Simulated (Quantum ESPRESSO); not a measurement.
## Quantum ESPRESSO run on BaAlSiH (P3m1, 4 atoms in the cell): self-consistent single point

Computed with PBEsol, PseudoDojo standard norm-conserving (PBESOL) pseudopotentials (plane waves; Quantum ESPRESSO).

The input file:

```fortran
&CONTROL
 calculation = 'scf'
 prefix = 'pwscf'
 outdir = './out'
 pseudo_dir = './'
 tprnfor = .true.
 tstress = .true.
/
&SYSTEM
 ibrav = 4
 celldm(1) = 8.149554698
 celldm(3) = 1.21418337817
 nat = 4
 ntyp = 4
 ecutwfc = 75
 occupations = 'smearing'
 smearing = 'fd'
 degauss = 0.00147
/
&ELECTRONS
 conv_thr = 1.0d-10
 mixing_beta = 0.5
/
ATOMIC_SPECIES
Ba   137.3270  Ba.upf
Al    26.9815  Al.upf
Si    28.0850  Si.upf
H      1.0080  H.upf
ATOMIC_POSITIONS {angstrom}
Ba    0.000000000    0.000000000    0.052304771
Al    2.156279313    1.244928442    2.436159264
Si    0.000000000    2.489856883    2.839663687
H     2.156279313    1.244928442    0.706420734
K_POINTS {automatic}
5 5 3  0 0 0
```

Log, with long lists cut:

```
     G-vector sticks info
     --------------------
     sticks:   dense  smooth     PW     G-vecs:    dense   smooth      PW
     Sum        1369    1369    379                50047    50047    7439

     bravais-lattice index     =            4
     lattice parameter (alat)  =       8.1496  a.u.
     unit-cell volume          =     569.1366 (a.u.)^3
     number of atoms/cell      =            4
     number of atomic types    =            4
     number of electrons       =        18.00
     number of Kohn-Sham states=           13
     kinetic-energy cutoff     =      75.0000  Ry
     charge density cutoff     =     300.0000  Ry
     scf convergence threshold =      1.0E-10
     mixing beta               =       0.5000
     number of iterations used =            8  plain     mixing
     Exchange-correlation= PBESOL
                           (   1   4  10   8   0   0   0)

     crystal axes: (cart. coord. in units of alat)
               a(1) = (   1.000000   0.000000   0.000000 )
               a(2) = (  -0.500000   0.866025   0.000000 )
               a(3) = (   0.000000   0.000000   1.214183 )

     reciprocal axes: (cart. coord. in units 2 pi/alat)
               b(1) = (  1.000000  0.577350 -0.000000 )
               b(2) = (  0.000000  1.154701  0.000000 )
               b(3) = (  0.000000 -0.000000  0.823599 )

     ./Ba.upf
     Pseudo is Norm-conserving + core correction, Zval = 10.0
     Using radial grid of 1938 points,  8 beta functions with:

     ./Al.upf
     Pseudo is Norm-conserving + core correction, Zval =  3.0
     Using radial grid of 1876 points,  6 beta functions with:

     ./Si.upf
     Pseudo is Norm-conserving + core correction, Zval =  4.0
     Using radial grid of 1510 points,  6 beta functions with:

     ./H.upf
     Pseudo is Norm-conserving, Zval =  1.0
     Using radial grid of 1180 points,  3 beta functions with:

     atomic species   valence    mass     pseudopotential
     Ba               10.00   137.32700     Ba( 1.00)
     Al                3.00    26.98150     Al( 1.00)
     Si                4.00    28.08500     Si( 1.00)
     H                 1.00     1.00800     H ( 1.00)

      6 Sym. Ops. (no inversion) found

   Cartesian axes

     site n.     atom                  positions (alat units)
         1        Ba     tau(   1) = (   0.0000000   0.0000000   0.0121285  )
         2        Al     tau(   2) = (   0.5000000   0.2886751   0.5648988  )
         3        Si     tau(   3) = (   0.0000000   0.5773503   0.6584638  )
         4        H      tau(   4) = (   0.5000000   0.2886751   0.1638055  )

     number of k points=    12  Fermi-Dirac smearing, width (Ry)=  0.0015
                       cart. coord. in units 2pi/alat
        k(    1) = (   0.0000000   0.0000000   0.0000000), wk =   0.0266667
        k(    2) = (   0.0000000   0.0000000   0.2745329), wk =   0.0533333
        k(    3) = (   0.0000000   0.2309401   0.0000000), wk =   0.1600000
   [... 9 lines left out ...]

     Dense  grid:    50047 G-vectors     FFT dimensions: (  45,  45,  60)

     Initial potential from superposition of free atoms

     starting charge      17.9818, renormalised to      18.0000

     Self-consistent Calculation

     iteration #  1     ecut=    75.00 Ry     beta= 0.50
     Davidson diagonalization with overlap
     ethr =  1.00E-02,  avg # of iterations =  5.8

     Threshold (ethr) on eigenvalues was too large:
     Diagonalizing with lowered threshold

     Davidson diagonalization with overlap
     ethr =  7.60E-04,  avg # of iterations =  2.1

     total energy              =     -70.37743392 Ry
     estimated scf accuracy    <       0.13122475 Ry

     iteration #  2     ecut=    75.00 Ry     beta= 0.50
     Davidson diagonalization with overlap
     ethr =  7.29E-04,  avg # of iterations =  2.3

     total energy              =     -70.39349698 Ry
     estimated scf accuracy    <       0.00940347 Ry

     iteration #  3     ecut=    75.00 Ry     beta= 0.50
     Davidson diagonalization with overlap
     ethr =  5.22E-05,  avg # of iterations =  8.2

     total energy              =     -70.39603637 Ry
     estimated scf accuracy    <       0.00107076 Ry

   [... 5 blocks of this kind left out ...]

     iteration #  9     ecut=    75.00 Ry     beta= 0.50
     Davidson diagonalization with overlap
     ethr =  6.42E-11,  avg # of iterations =  4.6

     total energy              =     -70.39660630 Ry
     estimated scf accuracy    <          3.5E-10 Ry

     iteration # 10     ecut=    75.00 Ry     beta= 0.50
     Davidson diagonalization with overlap
     c_bands:  1 eigenvalues not converged
     ethr =  1.92E-12,  avg # of iterations =  8.2

     End of self-consistent calculation

          k = 0.0000 0.0000 0.0000 (  6291 PWs)   bands (ev):

   -20.3137  -5.6879  -5.3022  -5.3022  -1.8373   2.8002   6.1718   6.4469
     6.4469   8.2108   9.9494   9.9494  11.0653

          k = 0.0000 0.0000 0.2745 (  6273 PWs)   bands (ev):

   -20.3114  -5.8806  -5.2963  -5.2963  -1.2155   2.0512   6.6318   6.6779
     6.6779   8.6291   8.9236   8.9237   9.8132

   [... 10 blocks of this kind left out ...]

     the Fermi energy is     7.1429 ev

!    total energy              =     -70.39660630 Ry
     estimated scf accuracy    <          1.8E-11 Ry
     smearing contrib. (-TS)   =      -0.00000000 Ry
     internal energy E=F+TS    =     -70.39660630 Ry

     The total energy is F=E-TS. E is the sum of the following terms:
     one-electron contribution =      -1.10084395 Ry
     hartree contribution      =       7.44436473 Ry
     xc contribution           =     -19.00502933 Ry
     ewald contribution        =     -57.73509775 Ry

     convergence has been achieved in  10 iterations

     Forces acting on atoms (cartesian axes, Ry/au):

     atom    1 type  1   force =     0.00000000    0.00000000   -0.00537151
     atom    2 type  2   force =     0.00000000    0.00000000    0.00791300
     atom    3 type  3   force =     0.00000000    0.00000000    0.00274693
     atom    4 type  4   force =    -0.00000000   -0.00000000   -0.00528841

     Total force =     0.011269     Total SCF correction =     0.000003

          total   stress  (Ry/bohr**3)                   (kbar)     P=      -14.77
  -0.00008441  -0.00000000   0.00000000          -12.42       -0.00        0.00
  -0.00000000  -0.00008441   0.00000000           -0.00      -12.42        0.00
  -0.00000000  -0.00000000  -0.00013232           -0.00       -0.00      -19.47

   JOB DONE.
```

The run converged in 10 iterations.

The starting cell comes from a database of computed structures (which also holds hypothetical and non-ambient phases and stackings), without a prior relaxation at this level. Its lattice was rescaled by up to half a per cent. One atom was moved a little off its site on purpose. Another mesh or the band path of this cell gives a smaller gap than the levels on this 5 × 5 × 3 mesh, so a gap read from this run is not converged in the mesh.
